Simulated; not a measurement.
Functionals compared on the unreconstructed (001) surface of tetragonal WSi2 (cut with top plane Si), in the program (plane waves, PAW). The structure was relaxed with PBE; the other rows are single points on it. Cutoff 420 eV.

Model: 24-atom slab in a 2x2 surface cell, 6.4 Å thick at the start (thin: gaps and levels are the slab's own), 5x5x1 mesh, Fermi-Dirac 0.1 eV, dipole correction, 12 atoms held, the rest relaxed; start symmetry kept, larger cells not searched; no spin, no spin-orbit, no U. These notes are the PBE run's.

```
functional  work function of the top face (eV)  rough cost of the single point
----------  ----------------------------------  ------------------------------
PBE                                       4.48                               –
RPBE                                         ?         roughly 70 core-seconds
```

### Question
What belongs in the gaps?

### Answer

- RPBE, work function of the top face (eV): 4.42

The program is a first-principles code.
